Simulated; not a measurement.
# (ZnS)1/(CdS)17 wurtzite (0001) superlattice on ZnS (ZnS held in this type, which need not be the stable form)

A (0001) superlattice of 1 layers of ZnS and 17 of CdS (both in the wurtzite type), in-plane lattice that of ZnS; the cell holds Zn1S18Cd17 (ZnS held in this type, which need not be the stable form).

Levels used, each named beside its values: PBE (plane waves to 420 eV, PAW); HSE06 (plane waves to 420 eV, PAW). Geometries and values that name no level are of the first. Spin–orbit coupling is left out; PBE gaps are too small against experiment. Its k-point mesh 9×9×1, Fermi–Dirac width 0.01 eV. HSE06 ran on meshes of its own (6×6×1); its edges and gaps are taken over the mesh and over extra points off it, mostly where PBE has its edges.

* **period**: 65.39 Å
* **in-plane lattice vector**: 3.845 Å
* **strain of bulk CdS held on this lattice, in plane and along the normal**: -8.37 %, then +7.21 %
* **PBE gap of the superlattice over the mesh and listed points off it**: 0.59 eV
* **HSE06 gap of the superlattice over the mesh and listed points off it**: 1.55 eV

```xyz
36
Lattice="3.8449 0.0000 0.0000 -1.9225 3.3298 0.0000 0.0000 0.0000 65.3879" Properties=species:S:1:pos:R:3 pbc="T T T"
Zn     0.0000     2.2199    -0.0519
S      0.0000     2.2199     2.2660
Cd     1.9225     1.1099     3.4137
S      1.9225     1.1099     5.9188
Cd     0.0000     2.2199     7.0743
S      0.0000     2.2199     9.5802
Cd     1.9225     1.1099    10.7355
S      1.9225     1.1099    13.2413
Cd     0.0000     2.2199    14.3966
S      0.0000     2.2199    16.9025
Cd     1.9225     1.1099    18.0578
S      1.9225     1.1099    20.5638
Cd     0.0000     2.2199    21.7190
S      0.0000     2.2199    24.2249
Cd     1.9225     1.1099    25.3802
S      1.9225     1.1099    27.8860
Cd     0.0000     2.2199    29.0412
S      0.0000     2.2199    31.5471
Cd     1.9225     1.1099    32.7023
S      1.9225     1.1099    35.2081
Cd     0.0000     2.2199    36.3633
S      0.0000     2.2199    38.8691
Cd     1.9225     1.1099    40.0243
S      1.9225     1.1099    42.5302
Cd     0.0000     2.2199    43.6854
S      0.0000     2.2199    46.1913
Cd     1.9225     1.1099    47.3465
S      1.9225     1.1099    49.8524
Cd     0.0000     2.2199    51.0077
S      0.0000     2.2199    53.5136
Cd     1.9225     1.1099    54.6689
S      1.9225     1.1099    57.1748
Cd     0.0000     2.2199    58.3297
S      0.0000     2.2199    60.8351
Cd     1.9225     1.1099    61.9922
S      1.9225     1.1099    64.5144
```
